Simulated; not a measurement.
Gap of wurtzite GaP, (11-20) cell, strained to GaAs (GaP held in this type, which need not be the stable form; held in plane at the lattice of GaAs), on one geometry relaxed at PBE.

Methods: r2SCAN (plane waves to 500 eV, PAW); HSE06 (plane waves to 420 eV, PAW). Geometries and values that name no level are of the first. No spin–orbit coupling. Its k-point mesh 5×5×8, Fermi–Dirac width 0.01 eV. HSE06 ran on meshes of its own (3×3×5); its edges and gaps are taken over the mesh and over extra points off it, mostly where PBE has its edges.

| level | gap (eV) |
|---|---|
| r2SCAN | [?] |
| HSE06 | 1.54 |

### Question
Some entries are withheld; supply them.

### Answer

- r2SCAN, gap (eV): 1.14
